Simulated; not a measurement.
A self-consistent single point of GaN (F-43m, 2 atoms in the cell) with the unnamed code.

Computed with PBEsol, PAW files made with PBE (plane waves; the unnamed code).

```
CELL_PARAMETERS angstrom
      0.00000     2.26000     2.26000
      2.26000     0.00000     2.26000
      2.26000     2.26000     0.00000
ATOMIC_POSITIONS crystal
  Ga 0.00000 0.00000 0.00000
  N  0.25000 0.25000 0.25000
```

Reference input (self-consistent single point, DFT, PBE, plane waves, PAW files): kpoints.mp_grid.grid = 13 13 13; hamiltonian.xc = pbe; hamiltonian.pseudopotentials = {kind: paw} (an earlier, softer set of the program's PAW files); scf.occupations.method = fermi_dirac; scf.occupations.width = 0.01 eV. This run's input differs from it in these lines:

Unnamed-code input:
```diff
@@ -11,3 +11,3 @@
 hamiltonian:
-  xc: pbe
+  xc: pbesol
   pseudopotentials: { paw: { folder: ./paw }, kind: paw }
```

The program printed (abridged):

```
SCF iter   1: F=—  HF=-4123.389248 eV  |F-HF|=—  |Δ(HF+E_count)|=         —  Δρ=1.02e-1  dr2=2.02e0  ethr=3.10e-3  ⟨swp⟩=4.7  Hψ=5572  notcnv=0
all-band conjugate gradients solve this SCF's bands
preconditioner: auto → none
SCF iter   2: F=—  HF=-4122.906962 eV  |F-HF|=—  |Δ(HF+E_count)|=   4.82e-1  Δρ=4.00e-2  dr2=2.99e-1  ethr=3.10e-3  ⟨swp⟩=2.4  Hψ=2443  notcnv=0
SCF iter   3: F=—  HF=-4122.842986 eV  |F-HF|=—  |Δ(HF+E_count)|=   6.40e-2  Δρ=1.10e-2  dr2=1.15e-2  ethr=1.66e-3  ⟨swp⟩=2.7  Hψ=1991  notcnv=0
SCF iter   4: F=—  HF=-4122.835699 eV  |F-HF|=—  |Δ(HF+E_count)|=   7.29e-3  Δρ=1.84e-3  dr2=3.36e-4  ethr=6.38e-5  ⟨swp⟩=2.0  Hψ=2278  notcnv=0
SCF iter   5: F=—  HF=-4122.835611 eV  |F-HF|=—  |Δ(HF+E_count)|=   8.84e-5  Δρ=2.71e-4  dr2=7.08e-6  ethr=1.86e-6  ⟨swp⟩=2.0  Hψ=2171  notcnv=0
SCF iter   6: F=—  HF=-4122.835617 eV  |F-HF|=—  |Δ(HF+E_count)|=   6.27e-6  Δρ=1.63e-5  dr2=2.70e-8  ethr=5.56e-10  ⟨swp⟩=3.8  Hψ=5775  notcnv=0
SCF iter   7: F=-4122.835617 eV  HF=-4122.835617 eV  |F-HF|=4.91e-11  |Δ(HF+E_count)|=   2.72e-8  Δρ=1.22e-6  dr2=1.64e-10  ethr=1.50e-10  ⟨swp⟩=2.0  Hψ=3650  notcnv=0
SCF 1 converged in 7 iterations: F = -4122.835617 eV  dr2 = 1.64e-10
Free energy (F): -4122.835617 eV
Internal energy: -4122.835617 eV  (E = F + TS)
E sigma→0 (E₀):  -4122.835617 eV
Fermi energy:    10.178486 eV
--- Forces (eV/Å), atoms counted from 1 ---
  atom   1  Ga    -0.00000000     0.00000000     0.00000000
  atom   2  N     -0.00000000     0.00000000     0.00000000
--- Stress (GPa, compression-positive) ---
       -2.626850       0.000000      -0.000000
        0.000000      -2.626850       0.000000
       -0.000000       0.000000      -2.626850
  P = ⅓ Tr σ = -2.6268 GPa (-26.268 kbar)
  The stress holds the Pulay correction. Without it, at fixed plane waves, as pw.x and ABINIT print it: P = -2.9217 GPa
```

The run converged in 7 iterations. Against the reference run the pressure goes from 3.42 to -2.63 GPa and the gap on the mesh goes from 1.663 to 1.612 eV.

The starting cell has typed, rounded lattice constants, without a prior relaxation at this level. The unnamed code's pressure includes its estimate of the finite-basis (Pulay) stress.
